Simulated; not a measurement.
We consider YN (model structure, started from the HgO type, Fm-3m, No. 225, 6 atoms in the cell), described by LDA (PAW).

Run with plane-wave cutoff 520 eV, 12×12×4 k mesh (along the axes of the cell as run), Fermi–Dirac smearing 0.01 eV, scalar-relativistic PAW data made under PBE.

Cell (relaxed at this level):

```cif
data_N4Y4
_chemical_formula_sum 'Y4 N4'
_space_group_name_H-M_alt 'Fm-3m'
_space_group_IT_number 225
_space_group_name_Hall '-F 4 2 3'
_cell_length_a 4.81998
_cell_length_b 4.81998
_cell_length_c 4.81998
_cell_angle_alpha 90.000
_cell_angle_beta 90.000
_cell_angle_gamma 90.000
loop_
_atom_site_label
_atom_site_type_symbol
_atom_site_symmetry_multiplicity
_atom_site_Wyckoff_symbol
_atom_site_fract_x
_atom_site_fract_y
_atom_site_fract_z
_atom_site_occupancy
Y1 Y 4 b 0.50000 0.50000 0.50000 1
N1 N 4 a 0.00000 0.00000 0.00000 1
```
(The calculation used a cell of 6 atoms; values per cell refer to that cell.)

Task: Give the computed band gap, smallest direct gap on the k points sampled, Γ–Γ gap and bulk modulus B0.

Result: 
- band gap = 0.02 eV (under three smearing widths, so not firm)
- smallest direct gap on the k points sampled = 0.37 eV
- Γ–Γ gap = 3.13 eV
- bulk modulus B0 = 182 GPa

Note: the bulk modulus is −V dP/dV from two relaxed cells at ±2 % in volume.

Spin–orbit coupling is not included; it can close the smallest gap of 0.02 eV.

The computed numbers hold no vibrational or temperature effects.

It cost around 110 core-seconds (rough) of CPU time.

A model structure was made by putting elements into a prototype or built by hand; here it ended with the formula and space group of a phase in our tables.
